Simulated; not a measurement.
# Pd: response to strain

Consider Pd in the fcc (Cu type) structure (space group Fm-3m, No. 225; a = 3.9455 Å; relaxed with 0.1 eV smearing). Axes: x, y, z lie along the cube axes.

Strains are applied to the cell and any free atomic positions relax.

Levels (PAW): PBE (420 eV, spin-orbit coupling left out); r2SCAN (500 eV, no spin-orbit coupling); PBE+SOC (420 eV, spin-orbit coupling included).

Pressures by level, all at the geometries relaxed with PBE:

```json
[
 {"case": "base", "PBE": "0.0 GPa", "r2SCAN": "-4.6 GPa", "PBE+SOC": "0.1 GPa"},
 {"case": "isotropic strain +0.83 %", "PBE": "-3.9 GPa", "r2SCAN": "-8.2 GPa", "PBE+SOC": "-3.8 GPa"},
 {"case": "uniaxial strain ε_xx = −3.21 %", "PBE": "6.0 GPa", "r2SCAN": "1.1 GPa", "PBE+SOC": "6.1 GPa"},
 {"case": "uniaxial strain ε_zz = +0.82 %", "PBE": "-1.3 GPa", "r2SCAN": "-5.8 GPa", "PBE+SOC": "-1.2 GPa"},
 {"case": "uniaxial strain ε_zz = +3.76 %", "PBE": "-5.5 GPa", "r2SCAN": "-9.7 GPa", "PBE+SOC": "-5.4 GPa"}
]
```

Single points use the geometry relaxed with PBE. Their cutoffs differ, which shifts pressures a little. Differences between runs with and without spin-orbit coupling are approximate. Stability against distortions was not tested. The runs without spin-orbit coupling are not spin-polarised. Pd lies near a magnetic instability that expansion can trigger; it was not tested. Pd has a high density of states at the Fermi level and may be magnetic at this level.
